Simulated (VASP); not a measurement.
ZrN: transverse stress against strain

ZrN (rock salt, Fm-3m, 11.807 Å³/atom and stress up to 0.07 GPa in the relaxed cell, cube axes along x, y and z) under an equal strain ε along x and y, with z held. PBEsol in VASP (plane waves, PAW), 600 eV, 16×16×16 Γ-centred mesh, Methfessel-Paxton smearing 0.10 eV; ions are relaxed, or left where forces stay under 0.02 eV/Å, within the symmetry of each cell. Stress is positive for a compressed cell.

Here s stands for strain and y for stress zz.

```csv
strain (%),stress zz (GPa)
-3.00,?
-1.50,3.42
-1.00,2.26
-0.50,1.09
0.00,-0.07
0.50,-1.22
1.00,-2.35
1.50,-3.46
```

Task: Fit y against s with a straight line, and predict the withheld value at s = -3.00.

Result: Means: s 0, y -0.047. About the means, the sum of products is -16.085 and the sum of squares of s is 7.0000; the slope is their ratio. Least squares gives y = -0.047 - 2.2979·s. Residuals (row less fit): 0.020, 0.009, -0.012, -0.023, -0.024, -0.005, 0.034; standard error 0.024 (degrees of freedom: 5). The slope gives the elastic constant 2C12 = about 230 GPa. At the withheld row, y = -0.047 - 2.2979 × (-3.0) = 6.847 GPa. The calculation gives 6.93 GPa, 0.083 GPa above the prediction (0.8 % of the range of y in the table). The row lies outside the fitted rows, so this is an extrapolation. From the scatter of the fitted rows alone, a prediction at this place has a standard error of 0.038 GPa, so the miss is 2.2 times that.

A polynomial of degree 2 through the 12 other runs of the series gives 7.02 there. In a metal these values are sensitive to mesh and smearing; energies are taken to zero smearing, stresses follow the free energy. The runs aren't spin-polarised. For ZrN: the electron count is odd and the run is not spin-polarised, which forces a metal. Rows are the converged runs of the series near zero and its far end, less any whose ions stayed unrelaxed beside relaxed ones; series whose fitted rows scatter by over a few per cent of the range, as at a crossing or softening among them, aren't shown in this form. Most that stay on the fit to the last digits aren't either.
